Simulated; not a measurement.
This concerns the energy of one form of GaAs over another. The value is E(A) − E(B), in meV per atom.

A: GaAs (wurtzite, P6₃mc), 4 atoms in the cell; this is a structure built by hand that this text hasn't matched to a measured one, k-point mesh 12×12×6 on the run's own vectors.
```
GaAs
1.0
    4.04990     0.00000     0.00000
   -2.02495     3.50731     0.00000
    0.00000     0.00000     6.67657
Ga As
2 2
Cartesian
  0.00000   2.33821  -0.00057
  2.02495   1.16910   3.33772
  0.00000   2.33821   2.49761
  2.02495   1.16910   5.83589
```

B: GaAs (zinc blende, F-43m), 2 atoms in the cell, k-point mesh 10×10×10 on the run's own vectors.
```
CELL_PARAMETERS angstrom
      0.00000     2.87303     2.87303
      2.87303     0.00000     2.87303
      2.87303     2.87303     0.00000
ATOMIC_POSITIONS crystal
  Ga 0.00000 0.00000 0.00000
  As 0.75000 0.75000 0.75000
```

Computed with an electronic-structure code (plane waves, PAW), its PAW set soft_1, cutoff 420 eV. The structures are at rest with PBE; other levels are single points on them. HSE06 runs on coarser k-point meshes, mended by the PBE difference between the two meshes. Neutral cells; Fermi-Dirac smearing of at most 0.05 eV in the solids, energies taken to zero width. The lattices are those relaxed with PBE, so at other levels the solids can be strained, which adds to the spread. A dispersion term (D3(BJ), or D4 for r2SCAN) was computed beside these levels and is taken off wherever the name lacks it. Static lattices, no vibrational contributions.

Question: What is the computed value (PBE)?

Answer: 11 meV/atom for A less B, so GaAs (zinc blende, F-43m) (B) lies lower.

Question: How does the value move with the functional?

Answer: 
| Functional | value (meV/atom) | less PBE |
|---|---|---|
| HSE06 | 11 | 0 |

The levels shown span only 0 meV/atom, too little to tell them apart.

The program is a code for electronic structure.
